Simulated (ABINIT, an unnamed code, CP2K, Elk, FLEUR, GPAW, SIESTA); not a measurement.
**GaN (F-43m, 2 atoms in the cell) computed with different codes at matched settings**

Self-consistent single point.

```
CELL_PARAMETERS angstrom
      0.00000     2.27806     2.27806
      2.27806     0.00000     2.27806
      2.27806     2.27806     0.00000
ATOMIC_POSITIONS crystal
  Ga 0.00000 0.00000 0.00000
  N  0.75000 0.75000 0.75000
```

Shared settings, as the unnamed code writes them: kpoints.mp_grid.grid = 6 6 6; scf.occupations.method = fixed. Potentials and cutoffs stand in the table.

| code | model | gap on the mesh (eV) | cutoff |
|---|---|---|---|
| GPAW | PBEsol, GPAW PAW datasets PBEsol (made by gpaw-setup) | 1.574 | 900 eV |
| SIESTA | GGA PBEsol, numerical atomic orbitals TZP, PseudoDojo PBEsol standard norm-conserving potentials (rewritten from UPF to PSML) | 1.537 | grid 400 Ry |
| FLEUR | PBEsol, all-electron FLAPW (FLEUR), scalar-relativistic valence | 1.445 | Kmax 4.8 1/bohr |
| Elk | PBEsol, all-electron FP-LAPW, Elk's shipped species files, APW+lo basis with extra local orbitals | 1.456 | rgkmax 7.5 |
| unnamed code | PBEsol, default PAW files made with PBE | 1.456 | default |
| ABINIT | PBEsol, PAW (JTH v2.0 PBE PAW, files made for PBE) | 1.453 | 52 Ry |
| CP2K | PBEsol, GPW, DZVP-MOLOPT-SR-GTH basis, GTH-PBE potentials (GTH_POTENTIALS) | 1.392 | grid 600 Ry |

Gaps are read on the mesh.

The spread over the programs that give each value: gap on the mesh within 0.182 eV.

SIESTA and CP2K use small atom-centred bases, whose incompleteness enters pressures, forces and empty levels differently from a plane-wave cutoff. FLEUR and Elk treat all electrons, but the usual bases taken here (sphere radii, linearisation, local orbitals, empty states) were not tested for convergence, so the values are no reference for the others. GPAW's Ga dataset keeps the 3d shell frozen in the core (3 valence electrons), while FLEUR, Elk, SIESTA and CP2K treat it as valence, so GPAW's row is not a like-for-like comparison. In the pressure, GPAW is the furthest out (0.07 GPa, against -6.72 GPa in the unnamed code); SIESTA (by 1.36) and CP2K (by 2.84) also lie more than 1 GPa from the median of the plane-wave programs.

The starting cell comes from a database of computed structures (which also holds hypothetical and non-ambient phases and stackings), without a prior relaxation at this level. Its lattice was rescaled by a random factor within 2.5 % of one.

Keys are those of the unnamed code.
